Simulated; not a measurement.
Starting structure for Ag on the 1x1 (110) surface of bcc W, one in a 2x2 cell, started at the site 'hollow W-W-W'.

```
CELL_PARAMETERS angstrom
      5.51535     0.00000     0.00000
     -1.83845     5.19992     0.00000
      0.00000     0.00000    26.00000
ATOMIC_POSITIONS crystal
  W  0.25000 0.25000 0.37289
  W  0.25000 0.75000 0.37289
  W  0.75000 0.25000 0.37289
  W  0.75000 0.75000 0.37289
  W  0.00000 0.00000 0.45653
  W  0.00000 0.50000 0.45653
  W  0.50000 0.00000 0.45653
  W  0.50000 0.50000 0.45653
  W  0.25000 0.25000 0.54347
  W  0.25000 0.75000 0.54347
  W  0.75000 0.25000 0.54347
  W  0.75000 0.75000 0.54347
  W  0.00000 0.00000 0.62711
  W  0.00000 0.50000 0.62711
  W  0.50000 0.00000 0.62711
  W  0.50000 0.50000 0.62711
  Ag 0.18750 0.31250 0.72942
```

Method: PBE (plane waves to 420 eV, PAW).

Slab: 17 atoms, 6.6 Å thick at the start under the adsorbate (thin: gaps and levels are the slab's own); k 6x6x1, smearing 0.1 eV, dipole-corrected; 8 atoms held, the rest relaxed; symmetry of the start imposed; no spin, no spin-orbit, no U, no dispersion correction. Held atoms (counted from 1): 1, 2, 3, 4, 5, 6, 7, 8.

Question: Which atoms move most when this structure relaxes, how far, and what energy is gained?

Answer: the energy falls by 0.39 eV. At the end it is bonded to 4 W. In PBE it is, or lies within 0.03 eV of, the lowest of the starts that converged. Moves over a fifth of the largest (Å, atoms counted from 1):

```csv
atom,Δx,Δy,Δz
Ag17,0.26,-0.18,-0.44
```

Path of the relaxation:

| step | E − E_final (eV) | largest force component (eV/Å) |
|---|---|---|
| 1 | 0.389 | 1.380 |
| 2 | 0.124 | 0.900 |
| 3 | 0.025 | 0.227 |
| 4 | 0.010 | 0.166 |
| 5 | 0.004 | 0.123 |
| 6 | 0.001 | 0.073 |
| 7 | 0.000 | 0.006 |
| 8 | 0.000 | 0.005 |
